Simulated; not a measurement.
Start of a relaxation of Pb-slab on SnS2 (a run towards one local minimum of the spacing) (SnS2 octahedral (1T); facing atoms over hollows or bridges; layers strained to one cell):

```yaml
crystal:
  lattice:
    - [3.66429, 0.00000, 0.00000]
    - [-1.83214, 3.17337, 0.00000]
    - [0.00000, 0.00000, 32.45100]
  atoms:
    - { symbol: S, position: [0.66667, 0.33333, 0.27734] }
    - { symbol: Sn, position: [0.00000, 0.00000, 0.32295] }
    - { symbol: S, position: [0.33333, 0.66667, 0.36856] }
    - { symbol: Pb, position: [0.00000, 0.00000, 0.45792] }
    - { symbol: Pb, position: [0.66667, 0.33333, 0.54617] }
    - { symbol: Pb, position: [0.33333, 0.66667, 0.63441] }
    - { symbol: Pb, position: [0.00000, 0.00000, 0.72266] }
```

Method: PBE+D3(BJ) (plane waves to 420 eV, PAW). Scalar-relativistic, without spin–orbit coupling. Its k-point mesh 15×15×1, Fermi–Dirac width 0.05 eV. A dipole correction is on.

Held fixed: the whole cell; x and y of atoms 6, 7 are held; free forces relaxed under 0.012 eV/Å.

Question: What does it relax into, and how much energy is released?

Answer: The energy falls by 0.041 eV, and the end has space group P3m1, which the start had and the run cannot lower; the largest move of an atom within the cell is 0.151 Å (Pb7).

```yaml
crystal:
  lattice:
    - [3.66429, 0.00000, 0.00000]
    - [-1.83214, 3.17337, 0.00000]
    - [0.00000, 0.00000, 32.45100]
  atoms:
    - { symbol: S, position: [0.66667, 0.33333, 0.27791] }
    - { symbol: Sn, position: [0.00000, 0.00000, 0.32334] }
    - { symbol: S, position: [0.33333, 0.66667, 0.37100] }
    - { symbol: Pb, position: [0.00000, 0.00000, 0.45870] }
    - { symbol: Pb, position: [0.66667, 0.33333, 0.54820] }
    - { symbol: Pb, position: [0.33333, 0.66667, 0.63283] }
    - { symbol: Pb, position: [0.00000, 0.00000, 0.71802] }
```
